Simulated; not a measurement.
One thermal frame of Li3OCl (antiperovskite; a metastable compound), cell Li81Cl27O27, started from the crystal [in the run: it stayed crystalline; mean temperature 490 K (target 500 K); density 1.96 g/cm³, volume +2 % from the start crystal's], 500 K, computed (plane waves, PAW) at several levels on the same positions and k-sampling (Γ only); no spin polarisation or spin-orbit coupling.

The frame comes from MD with PBE. The base level is PBE (cutoff 420 eV), whose static pressure on this k-sampling is -0.5 GPa. On the run's last frame a denser k-mesh moved the forces by 0.002 eV/Å rms, the static pressure by -0.06 GPa and the free energy by -1 meV/atom, which is about how far such values are converged. That check is the base level's. Differences between levels on one k-sampling err less than the absolute values. Cutoffs of the other levels: 500 eV for r2SCAN, the files' default (420 eV for most) otherwise. Volume per atom 12.25 Å³.

```
level   static pressure less the base's (GPa)  rms force change from the base (eV/Å)  gap at the supercell's Γ (eV)            cost
------  -------------------------------------  -------------------------------------  -----------------------------  --------------
PBE                                         0                                      0                    (not given)          (base)
r2SCAN                             (withheld)                                   0.02                     (withheld)  (not compared)
```

Complete the blanks.


- r2SCAN, static pressure less the base's (GPa): -1.4
- r2SCAN, gap at the supercell's Γ (eV): 4.59

The program is a quantum-chemistry and plane-wave code.
